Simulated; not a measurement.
# How the smallest direct gap on the k points sampled of HgTe (P3₁21, No. 152, 6 atoms in the cell; start mp-358; a measured phase of this formula has another space group) moves with the method

No measured value is used here.

```
level (code)                                 value (eV)
-------------------------------------------  ----------
dielectric-dependent PBEsol hybrid        0.73
HSE06                                     1.04
PBE0                                      1.59
r²SCAN0                                   1.77
```

At these levels the smallest gap is indirect and lower: dielectric-dependent PBEsol hybrid 0.51, HSE06 0.79, PBE0 1.34, r²SCAN0 1.50 eV. Computed values are for a static lattice. Spin–orbit coupling is included only where a level's name says +SOC; with heavier elements it mostly lowers gaps and can invert bands.  The dielectric-dependent PBEsol hybrid took an exact-exchange fraction of 0.050 (1/ε∞ as computed). Values are at the PBEsol cell. Cutoffs differ between the levels. The program's density-functional and Hartree–Fock values are scalar-relativistic unless marked +SOC, with PAW data made under PBE.

A start named mp-… is a Materials Project structure, which need not be a measured phase.

The program is an electronic-structure code.
